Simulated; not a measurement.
Here is the system:

Host crystal: rock-salt PbS, with a band gap (PBE, scalar-relativistic without spin-orbit coupling).

End structure of H on the 1x1 (100) surface of rock-salt PbS (cut with top plane Pb + S), one in a 2x2 cell, started at the site 'bridge Pb-S (span 3.0 Å)':

```
CELL_PARAMETERS angstrom
      8.49728     0.00000     0.00000
      0.00000     8.49728     0.00000
      0.00000     0.00000    25.50000
ATOMIC_POSITIONS crystal
  Pb 0.25000 0.25000 0.38678
  Pb 0.25000 0.75000 0.38678
  Pb 0.75000 0.25000 0.38678
  Pb 0.75000 0.75000 0.38678
  S  0.00000 0.00000 0.38555
  S  0.00000 0.50000 0.38555
  S  0.50000 0.00000 0.38555
  S  0.50000 0.50000 0.38555
  Pb 0.99980 0.99980 0.49210
  Pb 0.99970 0.49981 0.49964
  Pb 0.49981 0.99970 0.49964
  Pb 0.50024 0.50024 0.49585
  S  0.24935 0.24935 0.50026
  S  0.24992 0.75140 0.49971
  S  0.75140 0.24992 0.49971
  S  0.75076 0.75076 0.50014
  Pb 0.25952 0.25952 0.61232
  Pb 0.25151 0.73289 0.61229
  Pb 0.73289 0.25151 0.61229
  Pb 0.74066 0.74066 0.61225
  S  0.00326 0.00326 0.62261
  S  0.01005 0.50966 0.61577
  S  0.50966 0.01005 0.61577
  S  0.50211 0.50211 0.61694
  H  0.00418 0.00418 0.67585
```

Model: 25-atom slab, 5.8 Å thick at the start under the adsorbate (thin: gaps and levels are the slab's own), 3x3x1 mesh, Fermi-Dirac 0.01 eV, dipole correction, 8 atoms held, the rest relaxed; start symmetry kept, larger cells not searched; spin-polarised, no spin-orbit, no U, no dispersion correction. The slab shows no gap over 0.04 eV on its mesh. The starting moment vanished. At the end it is bonded to S. In PBE it is, or lies within 0.03 eV of, the lowest of the starts that converged.

A negative adsorption energy means that the adsorbate is more stable on the surface than in its reference.

Question: What work function of the top face does PBE give?

Answer: 2.95 eV

Question: Estimate the change of the step from the bottom to the top vacuum level, against the clean slab that PBE returns for this input.

Answer: -0.19 eV

Question: What adsorption energy against ½ H2(g) does PBE give?

Answer: 0.73 eV
